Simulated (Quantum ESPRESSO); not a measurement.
# Short convergence ladders for a (111) slab of HfO2 (cut from a parent of space group no. 225; 6 atoms in the cell)

```yaml
crystal:
  lattice:
    - [3.58133, 0.00000, 0.00000]
    - [1.79066, 3.10152, 0.00000]
    - [0.00000, 0.00000, 18.38619]
  atoms:
    - { symbol: Hf, position: [0.66667, 0.66667, 0.42048] }
    - { symbol: Hf, position: [0.00000, 0.00000, 0.57952] }
    - { symbol: O, position: [0.33333, 0.33333, 0.38072] }
    - { symbol: O, position: [0.00000, 0.00000, 0.46024] }
    - { symbol: O, position: [0.66667, 0.66667, 0.53976] }
    - { symbol: O, position: [0.33333, 0.33333, 0.61928] }
```

Base method: PBE, PseudoDojo standard norm-conserving (PBE) pseudopotentials (plane waves; Quantum ESPRESSO 7.5).

Base settings: ecutwfc = 85 Ry; occupations = smearing; smearing = fd; degauss = 0.00147 Ry; potentials = {Hf: Hf.upf, O: O.upf}; K_POINTS = automatic 4 4 1 0 0 0; conv_thr = 1e-09 Ry; mixing_beta = 0.4.

The count of work is k-points × plane waves × bands × iterations; it is no time. 

**The vacuum**

The mesh stays at the base's, so the ladder's end is converged at best in this setting alone.

Only quantities that move along the ladder and can be compared are tabulated.

```tsv
vacuum between outermost atoms (Å)	free energy less the last step's (meV/atom)	largest difference of a force vector from the last step's (eV/Å)	gap on the mesh (eV)
3.0	14.44	0.231	3.960
5.0	-0.60	0.010	4.298
7.0	-0.05	0.001	4.456
10.0	0.00	0.001	4.456
14.0	0.00	0.002	4.456
30.0	0.00	0.000	4.456
```

Smallest vacuum between outermost atoms (Å) that holds the forces within 0.005 eV/Å of the last step, with all finer ones: 7.0; the step before is off by 0.010 eV/Å.

Smallest vacuum between outermost atoms (Å) that holds the free energy within 1 meV/atom of the last step, with all finer ones: 5.0; the step before is off by 14 meV/atom.

Smallest vacuum between outermost atoms (Å) that holds the gap on the mesh within 0.02 eV of the last step, with all finer ones: 7.0; the step before is off by 0.16 eV.

**The plane-wave cutoff**

The mesh stays at the base's, so the ladder's end is converged at best in this setting alone.

Only quantities that move along the ladder and can be compared are tabulated.

| ecutwfc | free energy less the last step's (meV/atom) | largest difference of a force vector from the last step's (eV/Å) | gap on the mesh (eV) | count of work / last |
|---|---|---|---|---|
| 42 Ry | 1254.34 | 0.069 | 4.057 | 0.11 |
| 51 Ry | 352.42 | 0.036 | 4.402 | 0.15 |
| 59 Ry | 94.64 | 0.018 | 4.459 | 0.18 |
| 85 Ry | 0.41 | 0.001 | 4.456 | 0.38 |
| 102 Ry | 0.22 | 0.000 | 4.456 | 0.43 |
| 170 Ry | 0.00 | 0.000 | 4.456 | 1.0 |

Coarsest ecutwfc that holds the forces within 0.005 eV/Å of the last step, with all finer ones: 85 Ry, at 0.38 of the last step's count of work; the step before is off by 0.018 eV/Å.

Coarsest ecutwfc that holds the gap on the mesh within 0.01 eV of the last step, with all finer ones: 59 Ry, at 0.18 of the last step's count of work; the step before is off by 0.055 eV.

Coarsest ecutwfc that holds the free energy within 2 meV/atom of the last step, with all finer ones: 85 Ry, at 0.38 of the last step's count of work; the step before is off by 95 meV/atom.

**The depth of the relaxed slab**

On a (111) slab of HfO2 (cut from a parent of space group no. 225; 3 atoms in the cell), and deeper slabs.

In this ladder: calculation = relax; tprnfor = default; tstress = default; forc_conv_thr = 0.00078 Ry/bohr.

Surface energy = (E_slab − N e_bulk)/2A, with e_bulk from the bulk crystal on its finest mesh (328 k-points); errors per atom of slab and bulk, whose meshes differ, grow with N.

The mesh stays at the base's, so the ladder's end is converged at best in this setting alone.

Only quantities that move along the ladder and can be compared are tabulated.

| atoms | surface energy (J/m²) | gap on the mesh (eV) | relaxation steps |
|---|---|---|---|
| 3 | 1.036 | 3.800 | 4 |
| 9 | 0.849 | 4.207 | 4 |
| 15 | 0.840 | 4.017 | 13 |

Smallest size that holds the surface energy within 0.05 J/m² of the last step, with all finer ones: 9; the step before is off by 0.20 J/m².

Smallest size that holds the gap on the mesh within 0.1 eV: not settled: the last two steps still differ by 0.19 eV, over half the tolerance, so the ladder does not show it.

On the base run: the starting cell has typed, rounded lattice constants, without a prior relaxation at this level. The slab is cut from that crystal, and its faces are unrelaxed. Its lattice was rescaled by up to half a per cent. Spin-orbit coupling is off. Spin polarisation is off, though cut faces can carry moments; a gap of a slab can lie between surface states. In the base run, forces exceed 1 eV/Å.
